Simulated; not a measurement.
```yaml
crystal:
  lattice:
    - [3.89453, 0.00000, 0.00000]
    - [0.00000, 5.50740, 0.00000]
    - [0.00000, 0.00000, 27.21093]
  atoms:
    - { symbol: Mg, position: [0.00000, 0.00000, 0.99736] }
    - { symbol: Se, position: [0.00000, 0.50000, 0.00042] }
    - { symbol: Mg, position: [0.50000, 0.50000, 0.07359] }
    - { symbol: Se, position: [0.50000, 0.00000, 0.07149] }
    - { symbol: Mg, position: [0.00000, 0.00000, 0.14164] }
    - { symbol: Se, position: [0.00000, 0.50000, 0.14374] }
    - { symbol: Mg, position: [0.50000, 0.50000, 0.21787] }
    - { symbol: Se, position: [0.50000, 0.00000, 0.21481] }
    - { symbol: Sc, position: [0.00000, 0.00000, 0.28916] }
    - { symbol: As, position: [0.00000, 0.50000, 0.28781] }
    - { symbol: Sc, position: [0.50000, 0.50000, 0.35821] }
    - { symbol: As, position: [0.50000, 0.00000, 0.35870] }
    - { symbol: Sc, position: [0.00000, 0.00000, 0.43055] }
    - { symbol: As, position: [0.00000, 0.50000, 0.43018] }
    - { symbol: Sc, position: [0.50000, 0.50000, 0.50096] }
    - { symbol: As, position: [0.50000, 0.00000, 0.50101] }
    - { symbol: Sc, position: [0.00000, 0.00000, 0.57231] }
    - { symbol: As, position: [0.00000, 0.50000, 0.57223] }
    - { symbol: Sc, position: [0.50000, 0.50000, 0.64293] }
    - { symbol: As, position: [0.50000, 0.00000, 0.64300] }
    - { symbol: Sc, position: [0.00000, 0.00000, 0.71428] }
    - { symbol: As, position: [0.00000, 0.50000, 0.71423] }
    - { symbol: Sc, position: [0.50000, 0.50000, 0.78468] }
    - { symbol: As, position: [0.50000, 0.00000, 0.78506] }
    - { symbol: Sc, position: [0.00000, 0.00000, 0.85703] }
    - { symbol: As, position: [0.00000, 0.50000, 0.85654] }
    - { symbol: Sc, position: [0.50000, 0.50000, 0.92607] }
    - { symbol: As, position: [0.50000, 0.00000, 0.92742] }
```

Calculation: PBE (plane waves to 420 eV, PAW). Scalar-relativistic, without spin–orbit coupling. Its k-point mesh 10×7×2, Fermi–Dirac width 0.05 eV.

This cell holds two materials in layers. Name them, and give its gap.

A (110) superlattice of 4 layers of MgSe and 10 of ScAs (both in the rock salt type), in-plane lattice that of MgSe; the cell holds Mg4Se4Sc10As10.
```
Property                                                                                                                                                                               Value
-----------------------------------------------------------------------  -------------------------------------------------------------------------------------------------------------------
strain of bulk ScAs held on this lattice, in plane and along the normal                                                                                                +0.44 %, then -0.27 %
PBE gap of the superlattice by band count                                                                                          none or nearly none, so that it is metallic at this level
band offsets                                                             not given, since the middle of a layer isn't like its bulk (the averaged potential bends, or planes rumple or pair)
```
